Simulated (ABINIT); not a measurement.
# Several settings converged on HfN (I4mm, 2 atoms in the cell)

```
CELL_PARAMETERS angstrom
      0.00000     2.24870     2.24870
      2.24870     0.00000     2.24870
      2.24870     2.24870     0.00000
ATOMIC_POSITIONS crystal
  Hf 0.01112 0.01112 0.98888
  N  0.50000 0.50000 0.50000
```

Base method: PBEsol, norm-conserving pseudopotentials (PseudoDojo nc-sr-04 PBEsol standard) (plane waves; ABINIT 10.0.3).

Base settings: pseudos = [Hf.upf, N.upf]; ecut = 1143 eV; occopt = 3; tsmear = 0.00367493 Ha; ngkpt = 6 6 6; nshiftk = 1; shiftk = 0 0 0; potentials = PseudoDojo nc-sr-04 PBEsol standard; nband = 14; kptopt = 1.

The count of work is k-points × plane waves × bands × iterations; it is no time. Core times come from one kind of shared machine, to one figure; runs under 30 s give none.

**The k-point mesh**

The second cell is the first with its lattice scaled by 0.98.

Only quantities that move along the ladder and can be compared are tabulated.

| ngkpt | free energy less the last step's (meV/atom) | energy of the compressed cell less the first (meV/atom) | pressure (GPa) | largest difference of a force vector from the last step's (eV/Å) | count of work / last | core time / last (rough) |
|---|---|---|---|---|---|---|
| 2 2 2 | 31.20 | 43.95 | 0.62 | 0.528 | 0.034 | – |
| 4 4 4 | -6.93 | 41.74 | 0.54 | 0.007 | 0.20 | – |
| 6 6 6 | -22.62 | 39.83 | 0.12 | 0.023 | 0.51 | 0.5 |
| 7 7 7 | 1.92 | 41.75 | 0.57 | 0.005 | 0.68 | 0.5 |
| 8 8 8 | 0.00 | 41.78 | 0.57 | 0.000 | 1.0 | 1 |

Coarsest ngkpt that holds the free energy within 5 meV/atom of the last step, with all finer ones: 7 7 7; the step before is off by 23 meV/atom.

Coarsest ngkpt that holds the pressure within 0.2 GPa of the last step, with all finer ones: 7 7 7; the step before is off by 0.45 GPa.

Coarsest ngkpt that holds the energy of the compressed cell less the first within 0.5 meV/atom of the last step, with all finer ones: 7 7 7; the step before is off by 1.9 meV/atom.

**The k-point mesh at a smearing width of 0.02 eV**

In this ladder: tsmear = 0.00073499 Ha.

Only quantities that move along the ladder and can be compared are tabulated.

| ngkpt | free energy less the last step's (meV/atom) | pressure (GPa) | largest difference of a force vector from the last step's (eV/Å) | count of work / last | core time / last (rough) |
|---|---|---|---|---|---|
| 5 5 5 | -8.47 | 0.15 | 0.012 | 0.074 | – |
| 8 8 8 | 6.11 | 0.51 | 0.011 | 0.24 | 0.2 |
| 11 11 11 | 0.86 | 0.33 | 0.027 | 0.52 | 0.5 |
| 14 14 14 | 0.00 | 0.29 | 0.000 | 1.0 | 1 |

Coarsest ngkpt that holds the forces within 0.02 eV/Å: not settled: the last two steps still differ by 0.027 eV/Å, over half the tolerance, so the ladder does not show it.

Coarsest ngkpt that holds the pressure within 0.1 GPa of the last step, with all finer ones: 11 11 11; the step before is off by 0.22 GPa.

Coarsest ngkpt that holds the free energy within 2 meV/atom of the last step, with all finer ones: 11 11 11; the step before is off by 6.1 meV/atom.

**The k-point mesh at a smearing width of 0.3 eV**

In this ladder: tsmear = 0.0110248 Ha.

Only quantities that move along the ladder and can be compared are tabulated.

```csv
ngkpt,free energy less the last step's (meV/atom),pressure (GPa),largest difference of a force vector from the last step's (eV/Å),count of work / last,core time / last (rough)
5 5 5,-15.45,0.64,0.022,0.074,–
8 8 8,0.67,1.01,0.003,0.24,0.3
11 11 11,0.25,0.96,0.000,0.52,0.7
14 14 14,0.00,0.95,0.000,1.0,1
```

Coarsest ngkpt that holds the forces within 0.02 eV/Å of the last step, with all finer ones: 8 8 8, at 0.24 of the last step's count of work and about 0.3 of the last step's time; the step before is off by 0.022 eV/Å.

Coarsest ngkpt that holds the free energy within 0.5 meV/atom of the last step, with all finer ones: 11 11 11; the step before is off by 0.67 meV/atom.

Coarsest ngkpt that holds the pressure within 0.05 GPa of the last step, with all finer ones: 11 11 11; the step before is off by 0.06 GPa.

On the base run: the starting cell has typed, rounded lattice constants, without a prior relaxation at this level. Its lattice was rescaled by up to half a per cent. One atom was moved a little off its site on purpose.
